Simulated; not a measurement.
A structure of Rh 3C slid on a slip plane off equilibrium:

```
CELL_PARAMETERS angstrom
      2.70822     0.00000     0.00000
     -1.35411     2.34539     0.00000
      0.00000     0.78180    19.90126
ATOMIC_POSITIONS crystal
  Rh 0.00000 0.00000 0.00000
  Rh 0.31481 0.62963 0.11111
  Rh 0.62963 0.25926 0.22222
  Rh 0.94444 0.88889 0.33333
  Rh 0.25926 0.51852 0.44444
  Rh 0.57407 0.14815 0.55556
  Rh 0.88889 0.77778 0.66667
  Rh 0.20370 0.40741 0.77778
  Rh 0.51852 0.03704 0.88889
```

Calculation: PBE (plane waves to 420 eV, PAW). Spin–orbit coupling is left out. Its k-point mesh 21×21×3, Fermi–Dirac width 0.05 eV.

Q: What forces act on the atoms (eV/Å, in the order given)?

A: 
```json
[
 {"atom": "Rh1", "Fx": "0.000", "Fy": "0.035", "Fz": "0.654"},
 {"atom": "Rh2", "Fx": "0.000", "Fy": "-0.084", "Fz": "0.021"},
 {"atom": "Rh3", "Fx": "0.000", "Fy": "-0.034", "Fz": "-0.022"},
 {"atom": "Rh4", "Fx": "0.000", "Fy": "0.005", "Fz": "-0.013"},
 {"atom": "Rh5", "Fx": "0.000", "Fy": "0.000", "Fz": "0.000"},
 {"atom": "Rh6", "Fx": "0.000", "Fy": "-0.005", "Fz": "0.013"},
 {"atom": "Rh7", "Fx": "0.000", "Fy": "0.034", "Fz": "0.022"},
 {"atom": "Rh8", "Fx": "0.000", "Fy": "0.084", "Fz": "-0.021"},
 {"atom": "Rh9", "Fx": "0.000", "Fy": "-0.035", "Fz": "-0.654"}
]
```
